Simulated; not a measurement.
Start from ZnTe in the zinc blende structure (space group F-43m, No. 216; a = 6.066 Å).

Computed with plane-wave PAW DFT at the PBEsol level (unnamed code 420 eV), no SOC.

For the base:

| Quantity | Value |
|---|---|
| Electron mass | 0.083 mₑ (at Γ) |
| Band gap | 1.24 eV |
| Hole mass | 0.084, 0.44, 0.44 mₑ (at Γ) |
| Gap character | direct at Γ |

Now apply this change: Cd takes the place of Zn on all its sites; the structure is relaxed again.

### Question
What happens to the electron mass, band gap, hole mass and gap character?

### Answer
The electron mass changes from 0.083 mₑ (at Γ) to 0.055 mₑ (at Γ); the band gap shrinks by 0.59 eV to 0.65 eV; the hole mass (degenerate bands, along [100]) goes from 0.084, 0.44, 0.44 mₑ (at Γ) to 0.056, 0.51, 0.51 mₑ (at Γ); the gap character stays direct at Γ.

With Te present, leaving out spin-orbit coupling can change the band edges. Masses are band curvatures over ±0.01 Å⁻¹ around the edge. No phonon test of stability was made.
